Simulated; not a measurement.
The parent structure is SnSe₂ in the CdI2 type structure (space group P-3m1, No. 164; a = 3.794 Å, c = 5.744 Å; layered, stacked along the Cartesian z axis). Axes: x lies along a and z along c of the hexagonal cell.

The values are results of an electronic-structure code, PBEsol-D3(BJ), PAW, cutoff 420 eV, without spin-orbit coupling, not measurements.

Before the change:

The pressure comes out as 0.0 GPa and the smallest direct gap is 0.68 eV.

It is then changed as follows: compressive biaxial strain of 3.00 % in the plane normal to [001], as in epitaxy on a mismatched substrate; the out-of-plane cell vector and the atoms relax.

Question: Predict the new pressure and smallest direct gap.

Answer: The pressure (mean of the normal stresses, compression positive) goes from zero to 2.6 GPa; the smallest direct gap rises by 0.44 eV, from 0.68 eV to 1.12 eV.

Whether these cells are dynamically stable was not tested. All final runs are without spin polarisation. Gaps under 0.05 eV, about the width of the smearing, are given as zero. A zero or small gap of SnSe2 can be the functional's error rather than a property of the material.
